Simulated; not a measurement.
Take SiO2 (space group P4_32_12, No. 96; a = 5.030 Å, c = 7.013 Å) as the base.

Structures relaxed with PBEsol, PAW, 420 eV (no SOC).

Base:

Simulated powder pattern, Cu Kα1, λ = 1.54056 Å (kinematic, ideal powder, no thermal factors, no anomalous dispersion; the 14 strongest lines at most, above 2 %, up to 2θ = 90°):

```tsv
2θ (°)	I/Imax (%)	hkl
21.72	100	(101)
28.11	8.7	(111)
31.06	11	(102)
35.67	15	(200)
35.93	4.5	(112)
44.28	3.1	(202)
46.45	5.8	(113)
48.01	6.1	(212)
56.37	5.4	(301)
59.54	3.0	(311)
61.22	3.4	(302)
64.25	3.2	(312)
67.70	3.1	(214)
71.71	3.0	(313)
```

Modification: cell and atoms relaxed at a pressure of 7.5 GPa.

After the change:

Simulated powder pattern, Cu Kα1, λ = 1.54056 Å (kinematic, ideal powder, no thermal factors, no anomalous dispersion; the 14 strongest lines at most, above 2 %, up to 2θ = 90°):

| 2θ (°) | I/Imax (%) | hkl |
|---|---|---|
| 23.93 | 100 | (101) |
| 27.17 | 7.0 | (110) |
| 30.81 | 21 | (111) |
| 34.74 | 38 | (102) |
| 38.81 | 34 | (200) |
| 46.11 | 9.9 | (211) |
| 52.21 | 8.5 | (113) |
| 53.06 | 7.0 | (212) |
| 59.48 | 6.8 | (004) |
| 59.84 | 5.6 | (203) |
| 65.33 | 7.1 | (311) |
| 67.65 | 18 | (302) |
| 80.14 | 8.5 | (313) |
| 80.82 | 7.3 | (322) |

The indices refer to the base's conventional cell; one index is shown for lines that coincide.

Load acts through the strain it causes; cell and atoms are relaxed under it. Stability against distortions was not tested. No other phases were tried under pressure.
